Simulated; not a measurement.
## PtS2: axis ratio against pressure

PtS2 (1T layered, P-3m1, 16.037 Å³/atom at rest, c along z) under hydrostatic pressure, with the cell free. PBEsol-D3(BJ) in a plane-wave DFT program (PAW, default set), 420 eV, 15×15×11 Γ-centred mesh, Fermi-Dirac smearing 0.05 eV; ions are relaxed within the symmetry of each cell. This level binds the layers far too tightly: c/a at rest is well below that of the real crystal, which is a semiconductor.

Here P stands for pressure and y for c/a.

| pressure (GPa) | c/a |
|---|---|
| -2.0 | 1.261 |
| -1.0 | 1.244 |
| 0.0 | 1.232 |
| 0.3 | 1.229 |
| 0.7 | 1.225 |
| 1.5 | 1.218 |
| 3.0 | 1.207 |
| 7.5 | ? |

Question: Using a straight line, estimate the missing y at P = 7.5 from the other rows, showing the fit.

Answer: Means: P 0.35714, y 1.2309. About the means, the sum of products is -0.16894 and the sum of squares of P is 15.937; the slope is their ratio. Least squares gives y = 1.2346 - 0.01060·P. Residuals (row less fit): 0.0052, -0.0012, -0.0026, -0.0024, -0.0022, -0.0007, 0.0042; standard error 0.0036 (degrees of freedom: 5). At the withheld row, y = 1.2346 - 0.01060 × 7.5 = 1.1551. The calculation gives 1.185, 0.0299 above the prediction (39.3 % of the range of y in the table with this row filled in). The row lies outside the fitted rows, so this is an extrapolation. From the scatter of the fitted rows alone, a prediction at this place has a standard error of 0.0075, so the miss is 4.0 times that.

One order more, fitted to all 9 runs of the series, follows each within 0.003, so the miss is the next term of a smooth law. This level leaves no gap over 0.05 eV at pressure -2.0, -1.0, 0.0, 0.3, 0.7, 1.5, 3.0, 7.5, where the mesh may be coarse. Other structures, which can take over under pressure, weren't tried. Rows are the converged runs of the series near zero and its far end; series whose fitted rows scatter by over a few per cent of the range, as at a crossing or softening among them, aren't shown in this form. Most that stay on the fit to the last digits aren't either.
